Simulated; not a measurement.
## Two settings tested for convergence on GaN (P6_3mc, 4 atoms in the cell)

```xyz
4
Lattice="1.5902 -2.7543 0.0000 1.5902 2.7543 0.0000 0.0000 0.0000 5.1744" Properties=species:S:1:pos:R:3 pbc="T T T"
Ga     1.5902    -0.9181     2.5872
Ga     1.5902     0.9181     0.0000
N      1.5902    -0.9181     4.5380
N      1.5902     0.9181     1.9508
```

Base method: PBEsol, default PAW files made with PBE (plane waves).

Base settings: basis.ecutwfc = 30.9 Ry; kpoints.mp_grid.grid = 9 9 5; hamiltonian.xc = pbesol; hamiltonian.pseudopotentials = {kind: paw} (the program's default PAW files); scf.occupations.method = fermi_dirac; scf.occupations.width = 0.0015 Ry.

The count of work is k-points × plane waves × bands × iterations; it is no time. 

**The force threshold of a relaxation**

On GaN (P3m1, 4 atoms in the cell): one atom moved by 0.15 angstrom.

In this ladder: relax = atoms.

The mesh stays at the base's, so the ladder's end is converged at best in this setting alone.

Only quantities that move along the ladder and can be compared are tabulated.

| relax.f_tol | free energy less the last step's (meV/atom) | largest force left (eV/Å) | relaxation steps |
|---|---|---|---|
| 0.2 eV/Å | 0.56 | 0.1725 | 4 |
| 0.05 eV/Å | 0.01 | 0.0214 | 4 |
| 0.02 eV/Å | 0.00 | 0.0004 | 5 |
| 0.001 eV/Å | 0.00 | 0.0006 | 6 |

Coarsest relax.f_tol that holds the free energy within 0.1 meV/atom of the last step, with all finer ones: 0.05 eV/Å; the step before is off by 0.56 meV/atom.

Coarsest relax.f_tol that holds the largest force left within 0.01 eV/Å of the last step, with all finer ones: 0.02 eV/Å; the step before is off by 0.021 eV/Å.

**The size of a vacancy's supercell**

On GaN (P6_3mc, 4 atoms in the cell), and larger cells.

Steps: 1 x 1 x 1 supercell, one Ga atom taken out, nothing relaxed; 2 x 2 x 1 supercell, one Ga atom taken out, nothing relaxed; then 2 x 2 x 2, with the mesh thinned in proportion. The cells are neutral and no starting moments were set, though a neutral Ga vacancy in GaN has a spin-polarised ground state; the energies may therefore belong to a higher, non-magnetic state.

Only quantities that move along the ladder and can be compared are tabulated.

```tsv
atoms	energy of the cell with the vacancy less the whole one (holds the removed atom on the program's zero: only its change counts) (eV)	count of work / last
4	3751.180	0.057
16	3751.212	0.37
32	3751.299	1.0
```

Smallest size that holds the energy of the cell with the vacancy less the whole one (holds the removed atom on the program's zero: only its change counts) within 0.1 eV: not settled: the last two steps still differ by 0.087 eV, over half the tolerance, so the ladder does not show it.

On the base run: the starting cell has typed, rounded lattice constants, without a prior relaxation at this level. Its lattice was rescaled by up to half a per cent.

Keys are those of the program.
